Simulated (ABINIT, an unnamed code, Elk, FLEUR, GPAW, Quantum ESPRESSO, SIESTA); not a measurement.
**FeNi3 (Pm-3m, 4 atoms in the cell) computed with different codes at matched settings**

Self-consistent single point.

```xyz
4
Lattice="3.5599 0.0000 0.0000 0.0000 3.5599 0.0000 0.0000 0.0000 3.5599" Properties=species:S:1:pos:R:3 pbc="T T T"
Fe     0.0000     0.0000     0.0000
Ni     0.0000     1.7800     1.7800
Ni     1.7800     0.0000     1.7800
Ni     1.7800     1.7800     0.0000
```
Moments meant for the start (each program seeds them in its own way; μB, in the order of the atoms Fe Ni Ni Ni): 4.0 2.0 2.0 2.0.

All programs got the same cell, k-point mesh and kind of occupations, and the same starting moments (in the unnamed code's words: kpoints.mp_grid.grid = 8 8 8; magnetization.spin_polarized = true; scf.occupations.method = fermi_dirac; scf.occupations.width = 0.05 eV); potentials, basis and cutoffs are each program's usual ones.

| code | model | pressure (GPa) | size of the net moment (μB/atom) | k-points | cutoff |
|---|---|---|---|---|---|
| SIESTA | GGA PBE, numerical atomic orbitals DZP, PseudoDojo PBE standard norm-conserving potentials (rewritten from UPF to PSML) | -5.79 | 1.26 | 296 | grid 350 Ry |
| Elk | PBE, all-electron FP-LAPW, Elk's shipped species files, APW+lo basis with extra local orbitals | – | 1.23 | 35 | rgkmax 7.5 |
| FLEUR | PBE, all-electron FLAPW (FLEUR), scalar-relativistic valence | – | 1.21 | 35 | Kmax 3.6 1/bohr |
| Quantum ESPRESSO | PBE, PSlibrary PAW (PBE) pseudopotentials | -2.05 | 1.23 | 35 | 55 Ry |
| ABINIT | PBE, PAW (JTH v2.0 PBE PAW) | -11.99 | 1.23 | 35 | 816 eV |
| unnamed code | PBE, PAW files | -2.37 | 1.23 | 35 | 420 eV |
| GPAW | PBE, GPAW PAW datasets PBE (gpaw-data 1.0.1) | -0.73 | 1.24 | 35 | 800 eV |

A dash marks a value that a program does not give, or that is left out as unsure.

The spread over the programs that give each value: pressure within 11.26 GPa; size of the net moment within 0.05 μB/atom.

The starting cell comes from a database of computed structures (which also holds hypothetical and non-ambient phases and stackings), without a prior relaxation at this level. Its lattice was rescaled by a random factor within 2.5 % of one. On the unnamed code's run: The magnetic order is the one reached from the typed start; others were not searched systematically.

**Question.** Why do the programs differ, and what cannot be compared?

**Answer.** Differences of this kind can come from the potentials, where these differ, and from what each basis and cutoff leave unconverged. The valence holds different numbers of electrons (SIESTA 70, FLEUR 64, Quantum ESPRESSO 38, ABINIT 70, the unnamed code 70, GPAW 56). The zero of total energies and Fermi levels follows the potentials and each program's conventions, so they are not compared here. SIESTA uses small atom-centred bases, whose incompleteness enters pressures, forces and empty levels differently from a plane-wave cutoff. Elk and FLEUR treat all electrons, but the usual bases taken here (sphere radii, linearisation, local orbitals, empty states) were not tested for convergence, so the values are no reference for the others. The unnamed code's pressure is given at a fixed set of plane waves, as the other plane-wave codes print theirs; with its correction for the finite basis it is -2.23 GPa. Site moments depend on each program's spheres or projections; the total moment of the cell does not. The programs reduce the same mesh by symmetry to different extents, which changes the work and not the result. In the pressure, SIESTA (by 3.58), ABINIT (by 9.78) and GPAW (by 1.48) lie more than 1 GPa from the median of the plane-wave programs. ABINIT's pressure stands far from every other run of the same cell and functional and sets most of the spread. It is best read as a numerical artefact of that run, whose cutoff was not tested for convergence, and not as the pressure that PBE gives for this cell.

Keys are those of the unnamed code.
